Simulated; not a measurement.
A structure of (CaO)6/(CdO)6 rock salt (001) superlattice on CdO off equilibrium:

```yaml
crystal:
  lattice:
    - [3.37113, 0.00000, 0.00000]
    - [0.00000, 3.37113, 0.00000]
    - [0.00000, 0.00000, 28.91435]
  atoms:
    - { symbol: Ca, position: [0.00000, 0.00000, 0.00000] }
    - { symbol: O, position: [0.50000, 0.50000, 0.00000] }
    - { symbol: Ca, position: [0.50000, 0.50000, 0.08421] }
    - { symbol: O, position: [0.00000, 0.00000, 0.08421] }
    - { symbol: Ca, position: [0.00000, 0.00000, 0.16843] }
    - { symbol: O, position: [0.50000, 0.50000, 0.16843] }
    - { symbol: Ca, position: [0.50000, 0.50000, 0.25264] }
    - { symbol: O, position: [0.00000, 0.00000, 0.25264] }
    - { symbol: Ca, position: [0.00000, 0.00000, 0.33685] }
    - { symbol: O, position: [0.50000, 0.50000, 0.33685] }
    - { symbol: Ca, position: [0.50000, 0.50000, 0.42107] }
    - { symbol: O, position: [0.00000, 0.00000, 0.42107] }
    - { symbol: Cd, position: [0.00000, 0.00000, 0.50440] }
    - { symbol: O, position: [0.50000, 0.50000, 0.50440] }
    - { symbol: Cd, position: [0.50000, 0.50000, 0.58685] }
    - { symbol: O, position: [0.00000, 0.00000, 0.58685] }
    - { symbol: Cd, position: [0.00000, 0.00000, 0.66931] }
    - { symbol: O, position: [0.50000, 0.50000, 0.66931] }
    - { symbol: Cd, position: [0.50000, 0.50000, 0.75176] }
    - { symbol: O, position: [0.00000, 0.00000, 0.75176] }
    - { symbol: Cd, position: [0.00000, 0.00000, 0.83421] }
    - { symbol: O, position: [0.50000, 0.50000, 0.83421] }
    - { symbol: Cd, position: [0.50000, 0.50000, 0.91667] }
    - { symbol: O, position: [0.00000, 0.00000, 0.91667] }
```

Calculation: PBE (plane waves to 420 eV, PAW). No spin–orbit coupling. Its k-point mesh 9×9×1, Fermi–Dirac width 0.01 eV.

Question: What forces act on the atoms (eV/Å, in the order given), and what is the pressure?

Answer: 
| atom | Fx | Fy | Fz |
|---|---|---|---|
| Ca1 | 0.000 | 0.000 | -0.463 |
| O2 | 0.000 | 0.000 | 0.420 |
| Ca3 | 0.000 | 0.000 | -0.021 |
| O4 | 0.000 | 0.000 | 0.033 |
| Ca5 | 0.000 | 0.000 | -0.004 |
| O6 | 0.000 | 0.000 | -0.003 |
| Ca7 | 0.000 | 0.000 | 0.004 |
| O8 | 0.000 | 0.000 | 0.003 |
| Ca9 | 0.000 | 0.000 | 0.021 |
| O10 | 0.000 | 0.000 | -0.033 |
| Ca11 | 0.000 | 0.000 | 0.463 |
| O12 | 0.000 | 0.000 | -0.420 |
| Cd13 | 0.000 | 0.000 | 0.109 |
| O14 | 0.000 | 0.000 | -0.090 |
| Cd15 | 0.000 | 0.000 | -0.008 |
| O16 | 0.000 | 0.000 | -0.052 |
| Cd17 | 0.000 | 0.000 | 0.003 |
| O18 | 0.000 | 0.000 | -0.001 |
| Cd19 | 0.000 | 0.000 | -0.003 |
| O20 | 0.000 | 0.000 | 0.001 |
| Cd21 | 0.000 | 0.000 | 0.008 |
| O22 | 0.000 | 0.000 | 0.052 |
| Cd23 | 0.000 | 0.000 | -0.109 |
| O24 | 0.000 | 0.000 | 0.090 |

Pressure: 1.01 GPa.
